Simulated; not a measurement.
Consider Ti-vacancy pair (Ti on one host Al site, one Al site vacant) in fcc Al, neutral cell. Level of theory: PBE, PAW (plane waves to 420 eV).

Cell of 32 host sites held at the relaxed PBE lattice; a 4×4×4 k-point mesh shifted by half a step; Fermi-Dirac width 0.10 eV, spin-restricted; finite-size errors left in. No zero-point or tunnelling terms. Forms of the defect that were not tried may lie lower.

Barriers: single points on a 6×6×6 k-point mesh shifted by half a step at the bands' geometries.

A. one Al atom jumps into the vacancy from a nearby Al site (Ti-vacancy distance between ideal sites 5.72 → 4.95 Å); the atom moves 2.74 Å along (0.48, 0.00, 0.48) of the unit cell; the moving atom starts with neighbours 4 Al at 2.82, Al at 2.84, Al at 2.88, 2 Al at 2.89, 2 Al at 2.90, Al at 2.91 Å and ends with 4 Al at 2.81, 2 Al at 2.86, 2 Al at 2.88, 3 Al at 2.92 Å; the start lies 0.048 eV above the lowest site run; saddle order first order.
B. one Al atom jumps into the vacancy from a nearby Al site (Ti-vacancy distance between ideal sites 4.04 → 4.95 Å); the atom moves 2.78 Å along (0.49, 0.00, -0.49) of the unit cell; the moving atom starts with neighbours 4 Al at 2.83, 2 Al at 2.86, 4 Al at 2.88, Al at 2.89 Å and ends with 4 Al at 2.83, 2 Al at 2.85, 4 Al at 2.88, Al at 2.89 Å; saddle order first order.
C. one Al atom jumps into the vacancy from a nearby Al site (Ti-vacancy distance between ideal sites 2.86 → 4.04 Å); the atom moves 2.72 Å along (0.00, -0.48, 0.47) of the unit cell; the moving atom starts with neighbours 2 Al at 2.80, 2 Al at 2.82, 2 Al at 2.86, 2 Al at 2.88, 2 Al at 2.90, Al at 2.94 Å and ends with 2 Al at 2.80, 2 Al at 2.83, 2 Al at 2.86, 3 Al at 2.88, Al at 2.90; Ti at 2.84 Å; the start lies 0.40 eV above the lowest site run; saddle order first order.
D. one Al atom jumps into the vacancy from a nearby Al site (Ti-vacancy distance between ideal sites 2.86 Å throughout); the atom moves 2.75 Å along (-0.48, 0.48, 0.00) of the unit cell; the moving atom starts with neighbours Al at 2.78, Al at 2.80, 2 Al at 2.85, 2 Al at 2.87, 2 Al at 2.88, 2 Al at 2.90; Ti at 2.83 Å and ends with Al at 2.78, Al at 2.80, Al at 2.84, Al at 2.85, 2 Al at 2.87, 2 Al at 2.88, 2 Al at 2.90; Ti at 2.83 Å; the start lies 0.40 eV above the lowest site run; saddle order first order.

### Question
Rank these by forward barrier (lowest first), as PBE, PAW gives it.

### Answer
C (0.37 eV), D (0.52 eV), A (0.60 eV), B (0.70 eV)
